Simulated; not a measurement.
**SnTe: biaxial strain −1.67 %, plane normal [111], relaxed out of plane**

The parent structure is SnTe in the rock salt structure (space group Fm-3m, No. 225; a = 6.235 Å). Axes: x, y, z lie along the cube axes.

Now apply this change: biaxial strain −1.67 %, plane normal [111], relaxed out of plane (Cartesian); in-plane vectors clamped, the third vector and the atoms free.

The values are results of an electronic-structure code, LDA, PAW, cutoff 420 eV, without spin-orbit coupling, not measurements. Γ-centred 9×9×9 mesh, Fermi–Dirac width 0.05 eV.

The volume per atom shrinks by 0.48 Å³ to 29.82 Å³ and the space group goes from Fm-3m (No. 225) to R-3m (No. 166). The shortest interatomic distance decreases by 0.0157 Å (3.117 Å → 3.102 Å) and the energy grows by 3.9 meV/atom. The pressure (mean of the normal stresses, compression positive) goes from zero to 0.8 GPa and the band gap becomes zero (base: 0.16 eV) (uncertain: the edges found look like a band crossing or inverted bands; the base alone). The out-of-plane strain amounts to +1.79 % (rough).

A case with no gap was solved on a k-mesh chosen for an insulator, which is coarse for it. Without a gap, meshes like the base's 9×9×9 leave anisotropic stresses uncertain by several tenths of a GPa, and small strain energies with them. Spin-orbit coupling, missing from the scalar runs, can matter with Te. The atoms started on inversion centres, where symmetry keeps the forces at zero, so a polar shift of Sn against Te along [111], to which SnTe is prone, was not tried. No phonon test of stability was made. The final runs are not spin-polarised. The zero or small gap of SnTe can change with the level of theory.
